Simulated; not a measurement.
Starting structure for N on the 1x1 (10-10) surface of wurtzite AlN (cut with top plane Al + N), one in a 2x1 cell, started at the site 'hollow Al'.

Host crystal: wurtzite AlN, with a band gap (PBE, scalar-relativistic without spin-orbit coupling).

```xyz
33
Lattice="6.2605 0.0000 0.0000 0.0000 5.0182 0.0000 0.0000 0.0000 28.5000" Properties=species:S:1:pos:R:3 pbc="T T T"
Al     1.5651     5.1306     9.9986
Al     4.6954     5.1306     9.9986
N      1.5651     1.8725     9.7801
N      4.6954     1.8725     9.7801
Al     0.0000     2.4583    10.5517
Al     3.1303     2.4583    10.5517
N      0.0000     4.3731    10.6282
N      3.1303     4.3731    10.6282
Al     0.0000     5.0106    12.4874
Al     3.1303     5.0106    12.4874
N      0.0000     1.8946    12.4474
N      3.1303     1.8946    12.4474
Al     1.5651     2.4809    13.3250
Al     4.6954     2.4809    13.3250
N      1.5651     4.3993    13.3470
N      4.6954     4.3993    13.3470
Al     1.5651     4.9900    15.1750
Al     4.6954     4.9900    15.1750
N      1.5651     1.8903    15.1530
N      4.6954     1.8903    15.1530
Al     0.0000     2.5016    16.0126
Al     3.1303     2.5016    16.0126
N      0.0000     4.4037    16.0526
N      3.1303     4.4037    16.0526
Al     0.0000     4.9673    17.9483
Al     3.1303     4.9673    17.9483
N      0.0000     1.8640    17.8718
N      3.1303     1.8640    17.8718
Al     1.5651     2.6215    18.5014
Al     4.6954     2.6215    18.5014
N      1.5651     4.3816    18.7199
N      4.6954     4.3816    18.7199
N      0.7826     0.6137    19.6199
```

These are PBE (plane waves to 420 eV, PAW) values and carry that method's errors.

Slab: 33 atoms, 8.9 Å thick at the start under the adsorbate (thin: gaps and levels are the slab's own); k 3x4x1, smearing 0.01 eV, dipole-corrected; 16 atoms held, the rest relaxed; no symmetry held; spin-polarised, no spin-orbit, no U, no dispersion correction. Held atoms (counted from 1): 1, 2, 3, 4, 5, 6, 7, 8, 9, 10, 11, 12, 13, 14, 15, 16.

Which atoms move most when this structure relaxes, how far, and what energy is gained?

the energy falls by 1.88 eV; the adsorbate paired with a surface N atom. The run ends with a moment of 1.0 μB a cell. At the end it is bonded to Al + N. In PBE it is, or lies within 0.03 eV of, the lowest of the starts that converged. Moves over a fifth of the largest (Å, atoms counted from 1):

| atom | Δx | Δy | Δz |
|---|---|---|---|
| N33 | 0.78 | -0.16 | 0.26 |
| Al29 | 0.00 | -0.37 | 0.38 |

Path of the relaxation:

```csv
step,E − E_final (eV)
1,1.882
2,0.892
4,0.088
5,0.070
6,0.044
7,0.024
9,0.001
10,0.000
```
